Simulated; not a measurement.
K2PtCl6 (Fm-3m, No. 225, 9 atoms in the cell; start COD 2105524), treated with r²SCAN (plane waves, PAW).

Settings: plane-wave cutoff 560 eV, 6×6×6 k mesh, Fermi–Dirac smearing 0.01 eV, scalar-relativistic PAW data made under PBE.

Cell (relaxed at this level):

```xyz
9
Lattice="0.0000 4.9008 4.9008 4.9008 0.0000 4.9008 4.9008 4.9008 0.0000" Properties=species:S:1:pos:R:3 pbc="T T T"
Pt     0.0000     0.0000     0.0000
K      7.3512     7.3512     7.3512
K      2.4504     2.4504     2.4504
Cl     4.9008     4.9008     7.4712
Cl     4.9008     4.9008     2.3304
Cl     4.9008     7.4712     4.9008
Cl     4.9008     2.3304     4.9008
Cl     7.4712     4.9008     4.9008
Cl     2.3304     4.9008     4.9008
```

Problem. Predict the band gap, direct gap at Γ and bulk modulus.

Solution. 
- band gap = 2.05 eV (on the SCF k mesh)
- direct gap at Γ = 3.24 eV
- bulk modulus = 17.3 GPa

Note: the relaxation could not lower the start's symmetry, so the cell can be a saddle point above a distorted one; the bulk modulus is −V dP/dV from two relaxed cells at ±2 % in volume.

Spin–orbit coupling is not included.

Static lattice: no zero-point or thermal effects.
